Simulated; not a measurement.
Structures of equal composition on the (100) surface of rock-salt TaC: Zr on all Ta sites of the second plane; Zr on all Ta sites of the top plane. The slabs share one bottom face, and each structure is named by its start. These are constructed structures in small cells; real faces may alloy, dewet or reconstruct in larger ones, and not all known structures of the face are among them. Slabs of six atomic planes, the Zr plane included, Fermi-Dirac smearing of 0.1 eV. Bottom of the slabs: a bare face, its two planes held. Relaxed from the named starts with such symmetry as they have, on meshes of like density; energies extrapolated to zero smearing; no spin-orbit coupling, no U. Spin-polarised runs, if any, are marked in brackets, and their order is one that fits the cell; the others ran without spin.

Host crystal: rock-salt TaC, a metal or without a clear band gap (PBE).

Calculation: PBE (plane waves to 420 eV, PAW).

### Question
Order them by energy per 1x1 cell (lowest first) at the level PBE.

### Answer
Zr on all Ta sites of the second plane (0.000 eV), Zr on all Ta sites of the top plane (0.049 eV)
